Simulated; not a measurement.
## Response to strain in BP

Base system: BP in the zinc blende structure (space group F-43m, No. 216; a = 4.5202 Å). Axes: x, y, z lie along the cube axes.

Strains are applied to the cell and any free atomic positions relax.

Computed with PBEsol (PAW; 420 eV plane waves; without spin-orbit coupling).

Notes on the quantities. energy relative to the base: free energy F.

```csv
uniaxial strain ε_zz (%),energy relative to the base (meV/atom)
0,0.0
0.5,?
1,1.2
1.5,2.8
2,4.9
2.5,7.7
3,11.0
```

**Question.** Fit ΔE = Aε² + Bε³ (ε in %) to the rows shown and predict the withheld row.

**Answer.** Least squares on the printed values gives A = 1.25 and B = -0.0073 meV/atom (largest residual 0.0 meV/atom); this predicts 0.3 meV/atom, and the run gives 0.3 meV/atom, in agreement.

No phonon test of stability was made.
